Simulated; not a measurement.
Base system: MgO in the rock salt structure (space group Fm-3m, No. 225).

MgO is modelled in the cubic space group Fm-3m (No. 225), the rock salt structure, Pearson symbol cF8. Lattice parameters: a = 4.204 Å, b = 4.204 Å, c = 4.204 Å, α = 90.00°, β = 90.00°, γ = 90.00°. O on 4a has 6 Mg at 2.102 Å (octahedral). Mg on 4b is surrounded by 6 O at 2.102 Å (octahedral). (Neighbours: up to the widest gap in distance over summed covalent radii, below 1.35, at either atom; cation-cation and far metal-metal contacts left out.)
(The calculation used a cell of 2 atoms; values per cell refer to that cell.)

The other end (x = 1) is BaO in the rock salt structure (space group Fm-3m, No. 225): 21.30 Å³/atom, gap 2.38 eV.

Computed with r2SCAN, spin-orbit coupling left out.

Ba replaces a fraction x of Mg; each row is one arrangement (x, atoms in the cell, starting space group or random), fully relaxed.

One change was made to it. Results:

| quantity | base | after |
|---|---|---|
| mixing energy | – | +0.285 eV/atom |
| band gap | 5.68 eV | 2.94 eV |
| gap character (in this cell's own zone, which can be folded) | direct at Γ | indirect, X → M |

### Question
Which change produced these results?
A. x(Ba) = 0.75, 8 atoms, P4/mmm
B. x(Ba) = 0.5, 8 atoms, C2/m
C. x(Ba) = 0.667, 6 atoms, I4/mmm
D. x(Ba) = 0.5, 4 atoms, P4/mmm

### Answer
C, x(Ba) = 0.667, 6 atoms, I4/mmm. For comparison, the mixing energy in the other runs: x(Ba) = 0.5, 4 atoms, P4/mmm gives +0.680 eV/atom; x(Ba) = 0.75, 8 atoms, P4/mmm gives +0.261 eV/atom; x(Ba) = 0.5, 8 atoms, C2/m gives +0.364 eV/atom.

These are small ordered cells, not random alloys; other orderings at the same x differ. Stability against distortions was not tested. Labels are those of the standard path for the cell's own space group.
